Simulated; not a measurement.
Band structure of TaS2 (R3m, 6 atoms in the cell).

```yaml
crystal:
  lattice:
    - [1.67991, 0.96990, 12.46710]
    - [-1.67991, 0.96990, 12.46710]
    - [0.00000, -1.93979, 12.46710]
  atoms:
    - { symbol: Ta, position: [0.08311, 0.08311, 0.08311] }
    - { symbol: Ta, position: [0.91711, 0.91711, 0.91711] }
    - { symbol: S, position: [0.37573, 0.37573, 0.37573] }
    - { symbol: S, position: [0.54250, 0.54250, 0.54250] }
    - { symbol: S, position: [0.79054, 0.79054, 0.79054] }
    - { symbol: S, position: [0.62501, 0.62501, 0.62501] }
```

Method: PBEsol, PAW files made with PBE (plane waves).

Settings: kpoints.mp_grid.grid = 6 6 6; hamiltonian.xc = pbesol; hamiltonian.pseudopotentials = {kind: paw} (the program's default PAW files); scf.occupations.method = gaussian; scf.occupations.width = 0.02 Ry; kpoints.band_path.path = [[0.0, 0.0, 0.0], [0.5, 0.0, 0.0], [0.5, 0.17070153, -0.17070153]]; kpoints.band_path.npoints = 8.

The starting cell comes from a database of computed structures (which also holds hypothetical and non-ambient phases and stackings), without a prior relaxation at this level. Spin-orbit coupling is off. Spin polarisation is off.

Levels in eV from the Fermi level, bands 22 to 29:
```csv
point,22,23,24,25,26,27,28,29
Γ,-0.93,-0.73,-0.73,0.07,0.07,0.30,1.32,3.12
L,-1.95,-1.71,-1.43,-1.01,-0.31,2.45,3.01,3.47
B1,-3.44,-2.73,-1.83,0.61,1.32,1.61,1.70,2.17
```

Bands cross the Fermi level along this path, so the cell is metallic at this level.

Keys are those of the program.
